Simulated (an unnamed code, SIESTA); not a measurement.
A SIESTA input for a self-consistent single point of YSF (P4/nmm, 6 atoms in the cell) (DFT, GGA PBEsol, numerical atomic orbitals TZP, PseudoDojo PBEsol standard norm-conserving potentials (rewritten from UPF to PSML)):

```
# files in the folder: Y.psml S.psml F.psml (PseudoDojo PBEsol standard)
SystemName  YSF
SystemLabel ysf

NumberOfAtoms                6
NumberOfSpecies              3
%block ChemicalSpeciesLabel
  1 39 Y
  2 16 S
  3 9 F
%endblock ChemicalSpeciesLabel
LatticeConstant              1.0 Ang
%block LatticeVectors
     3.764689000    0.000000000    0.000000000
     0.000000000    3.764689000    0.000000000
     0.000000000    0.000000000    6.811651000
%endblock LatticeVectors
AtomicCoordinatesFormat      Ang
%block AtomicCoordinatesAndAtomicSpecies
     0.000000000    1.882344500    1.547811457  1
     1.882344500    0.000000000    5.263839543  1
     0.000000000    1.882344500    4.397397536  2
     1.882344500    0.000000000    2.414253464  2
     0.000000000    0.000000000    0.000000000  3
     1.882344500    1.882344500    0.000000000  3
%endblock AtomicCoordinatesAndAtomicSpecies

XC.functional                GGA
XC.authors                   PBEsol
PAO.BasisSize                TZP
PAO.EnergyShift              0.01 Ry
MeshCutoff                   300 Ry
%block kgrid.MonkhorstPack
    6   0   0  0.0
    0   6   0  0.0
    0   0   4  0.0
%endblock kgrid.MonkhorstPack
OccupationFunction           FD
ElectronicTemperature        10 K

MaxSCFIterations             150
SCF.Mixer.Method             Pulay
SCF.Mixer.Weight             0.1
SCF.Mixer.History            8
SCF.DM.Tolerance             1.0E-05
Diag.ParallelOverK           true
WriteForces                  true
```

Q: Give the unnamed-code input for the same structure, mesh, smearing and functional.

A: One input that does it (others would too):

Unnamed-code input:
```yaml
crystal:
  lattice:
    - [3.76468900, 0.00000000, 0.00000000]
    - [0.00000000, 3.76468900, 0.00000000]
    - [0.00000000, 0.00000000, 6.81165100]
  atoms:
    - { symbol: Y, position: [0.00000000, 0.50000000, 0.22723000] }
    - { symbol: Y, position: [0.50000000, 0.00000000, 0.77277000] }
    - { symbol: S, position: [0.00000000, 0.50000000, 0.64557000] }
    - { symbol: S, position: [0.50000000, 0.00000000, 0.35443000] }
    - { symbol: F, position: [0.00000000, 0.00000000, 0.00000000] }
    - { symbol: F, position: [0.50000000, 0.50000000, 0.00000000] }
kpoints:
  mp_grid: { grid: [6, 6, 4] }
hamiltonian:
  xc: pbesol
  pseudopotentials: { paw: { folder: ./paw }, kind: paw }
scf:
  occupations: { method: fixed }
output:
  forces: true
  eigenvalues: true
  stress: true
```

Basis, cutoffs, solver keys and any potentials are the target program's own. This input uses DFT, PBEsol, plane waves, PAW files made with PBE. Fixed occupations take the place of the Fermi–Dirac smearing at 10 K: YSF has a gap, so both fill the same bands. In a metal they would not be equivalent.

The starting cell comes from a database of computed structures (which also holds hypothetical and non-ambient phases and stackings), without a prior relaxation at this level. Its lattice was rescaled by a random factor within 2.5 % of one.
